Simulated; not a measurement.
**A short convergence ladder for MgTiF6 (R-3, 8 atoms in the cell)**

```yaml
crystal:
  lattice:
    - [2.61611, 1.51041, 4.45784]
    - [-2.61611, 1.51041, 4.45784]
    - [0.00000, -3.02082, 4.45784]
  atoms:
    - { symbol: Mg, position: [0.50000, 0.50000, 0.50000] }
    - { symbol: Ti, position: [0.00000, 0.00000, 0.00000] }
    - { symbol: F, position: [0.67162, 0.84246, 0.24225] }
    - { symbol: F, position: [0.32838, 0.15754, 0.75775] }
    - { symbol: F, position: [0.24225, 0.67162, 0.84246] }
    - { symbol: F, position: [0.75775, 0.32838, 0.15754] }
    - { symbol: F, position: [0.84246, 0.24225, 0.67162] }
    - { symbol: F, position: [0.15754, 0.75775, 0.32838] }
```

Base method: LDA (PW92), default PAW files made with PBE (plane waves).

Base settings: basis.ecutwfc = 420 eV; kpoints.mp_grid.grid = 6 6 6; hamiltonian.xc = lda; hamiltonian.pseudopotentials = {kind: paw} (the program's default PAW files); scf.occupations.method = fixed.

Core times come from one kind of shared machine, to one figure; runs under 30 s give none.

**The force threshold of a relaxation**

On MgTiF6 (R3, 8 atoms in the cell): one atom moved by 0.15 angstrom.

In this ladder: relax = atoms.

The mesh stays at the base's, so the ladder's end is converged at best in this setting alone.

Only quantities that move along the ladder and can be compared are tabulated.

```csv
relax.f_tol,largest force left (eV/Å),relaxation steps,core time / last (rough)
0.2 eV/Å,0.0155,5,0.5
0.05 eV/Å,0.0145,5,0.5
0.02 eV/Å,0.0151,5,0.5
0.001 eV/Å,0.0002,8,1
```

Of these thresholds, only 0.001 eV/Å leaves a largest force below 0.01 eV/Å. The three looser ones all stop after 5 steps with nearly the same force left.

On the base run: the starting cell comes from a database of computed structures (which also holds hypothetical and non-ambient phases and stackings), without a prior relaxation at this level. Its lattice was rescaled by up to half a per cent. The base run's pressure of about -5 GPa comes mostly from its unrelaxed atoms: once they are relaxed in the same cell, about -0.9 GPa is left.

Keys are those of the program.
